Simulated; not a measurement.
```xyz
30
Lattice="6.6377 0.0000 0.0000 -3.3189 5.7484 0.0000 0.0000 0.0000 28.7800" Properties=species:S:1:pos:R:3 pbc="T T T"
B     -0.4708     5.2007     9.6448
B      0.9325     1.0984     9.3186
B      1.4205     3.5558     9.6448
B      5.2202     0.2583     9.3186
B      3.3189     1.9161     9.6134
B      3.8039     4.3917     9.3186
B     -0.9497     2.7404     9.6448
N      0.0000     3.8323     9.5470
N     -1.8911     5.4962     9.3725
N      1.8820     2.1639     9.4662
N      2.3865     4.6381     9.3725
N      3.8227     0.5479     9.4662
N      4.2518     3.0366     9.4662
N     -0.4954     1.3626     9.3725
Zr     0.0000     3.8323    11.9801
Zr     1.7907     0.8669    11.6914
Zr     3.1743     3.7641    11.6914
Zr     4.9916     1.1174    11.6914
Zr     1.6780     2.7832    14.2448
Zr     3.3884     0.0615    14.2448
Zr     4.8902     2.9036    14.2448
Zr     6.6377     0.0000    14.1085
Zr     0.0000     3.8323    16.7835
Zr     1.6594     0.9581    16.7673
Zr     3.3189     3.8323    16.7673
Zr     4.9783     0.9581    16.7673
Zr     1.6594     2.8742    19.1227
Zr     3.3189     0.0000    19.1227
Zr     4.9783     2.8742    19.1227
Zr     6.6377     0.0000    19.1226
```

Computed with PBE+D3(BJ) (plane waves to 420 eV, PAW). Spin–orbit coupling is left out. Its k-point mesh 6×6×1, Fermi–Dirac width 0.05 eV. A dipole correction is on.

### Question
Name the layers and their stacking, and give its binding and band alignment.

### Answer
Zr-slab (2×2) on hBN (√7×√7), twisted by 40.9° (the planes next to the gap being B/N below and Zr above; layers strained to one cell); the local minimum reached from a spacing of 2.1 Å, and another start can end elsewhere.
```
Property                                                                                                                                                                  Result
----------------------------------------------------------------------------------  --------------------------------------------------------------------------------------------
step of the vacuum level across the stack (top less bottom)                                                                                                             +0.82 eV
in-plane strain of Zr-slab against the same thin slab relaxed alone                                                                                                       +5.4 %
interaction energy of the frozen layers                                                                                                                             -83.5 meV/Å²
interaction energy without the D3 term at this geometry                                                                                                             -40.7 meV/Å²
work functions of the lower and upper faces                                                                                                                     3.29 and 4.11 eV
estimate of the barrier from a rigid shift of the sheet's edges                     withheld, since binding this strong or this close can mix the sheet's bands with the metal's
work function of the free Zr-slab face                                                                                                                                   4.02 eV
electron barrier by the Schottky–Mott rule, from the layers frozen as in the stack                                                                                       2.77 eV
```
